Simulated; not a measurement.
Start of a relaxation of rock-salt TiN (1 1 1) on wurtzite AlN (1 0 0) (film strained to the substrate, started from cuts of the bulks and a machine-learned relaxation; slabs Al10N10 and N8Ti8, which can lie off the formulas), prepared with a machine-learned potential:

```
CELL_PARAMETERS angstrom
      5.01816     0.00000    -0.03517
      0.00000     3.13025     0.05279
      2.33408     0.94236    24.30961
ATOMIC_POSITIONS crystal
  Al 0.43531 0.52526 0.08062
  Al 0.95909 0.04034 0.04829
  N  0.81381 0.52438 0.08352
  N  0.33517 0.04154 0.04360
  Al 0.38843 0.96962 0.19479
  Al 0.90635 0.48578 0.15890
  N  0.76894 0.97038 0.19358
  N  0.28763 0.48700 0.15536
  Al 0.33341 0.41980 0.30685
  Al 0.85178 0.93571 0.26986
  N  0.71378 0.42093 0.30428
  N  0.23273 0.93686 0.26744
  Al 0.28027 0.87113 0.41844
  Al 0.79571 0.38897 0.38077
  N  0.65898 0.87468 0.41413
  N  0.17711 0.38845 0.37933
  Al 0.23320 0.31946 0.52704
  Al 0.73665 0.84054 0.49209
  N  0.59483 0.32808 0.51977
  N  0.11787 0.83613 0.49157
  N  0.14520 0.26202 0.60626
  N  0.65488 0.75447 0.61583
  N  0.78045 0.20976 0.70566
  N  0.27703 0.70801 0.70565
  N  0.41082 0.16450 0.80455
  N  0.90906 0.66376 0.80521
  N  0.04691 0.11795 0.90568
  N  0.54038 0.61737 0.90706
  Ti 0.98244 0.74449 0.64639
  Ti 0.48074 0.24435 0.64293
  Ti 0.59789 0.68847 0.75096
  Ti 0.09777 0.18756 0.75185
  Ti 0.23075 0.64268 0.85290
  Ti 0.72624 0.14223 0.85276
  Ti 0.86477 0.59818 0.94684
  Ti 0.36480 0.09622 0.95281
```

Level of theory: PBE (plane waves to 420 eV, PAW). Spin–orbit coupling is left out; the runs are not spin-polarised. Its k-point mesh 6×10×1, Fermi–Dirac width 0.05 eV.

Held fixed: cell quantities a, b, gamma; free forces relaxed under 0.04 eV/Å.

What does it relax into, and how much energy is released?

The energy falls by 1.116 eV, and the end has space group Cm.

```
CELL_PARAMETERS angstrom
      5.01828    -0.00075     0.00437
      0.00004     3.13000     0.06603
      2.52737     1.04079    24.56896
ATOMIC_POSITIONS crystal
  Al 0.41994 0.52999 0.08102
  Al 0.93468 0.04716 0.04668
  N  0.79761 0.52877 0.08354
  N  0.31803 0.04768 0.04548
  Al 0.36539 0.97430 0.19246
  Al 0.88465 0.49218 0.15666
  N  0.74669 0.97405 0.19300
  N  0.26556 0.49266 0.15558
  Al 0.30929 0.41887 0.30340
  Al 0.82806 0.93733 0.26642
  N  0.69091 0.41911 0.30295
  N  0.20957 0.93725 0.26649
  Al 0.25356 0.86346 0.41429
  Al 0.77182 0.38240 0.37633
  N  0.63501 0.86435 0.41251
  N  0.15302 0.38179 0.37748
  Al 0.18991 0.30792 0.52542
  Al 0.71620 0.82767 0.48582
  N  0.57601 0.31117 0.51891
  N  0.09270 0.82614 0.48885
  N  0.16628 0.26826 0.60442
  N  0.69533 0.75960 0.62182
  N  0.83697 0.21498 0.71087
  N  0.30230 0.71232 0.71616
  N  0.44257 0.16613 0.80873
  N  0.93338 0.66573 0.80951
  N  0.06331 0.11689 0.90735
  N  0.55130 0.61493 0.91133
  Ti 0.02204 0.74194 0.65720
  Ti 0.55028 0.27086 0.59924
  Ti 0.63812 0.69293 0.75491
  Ti 0.14427 0.19170 0.75730
  Ti 0.24852 0.64075 0.85961
  Ti 0.74226 0.14067 0.85981
  Ti 0.87519 0.59546 0.95023
  Ti 0.36049 0.08966 0.96180
```
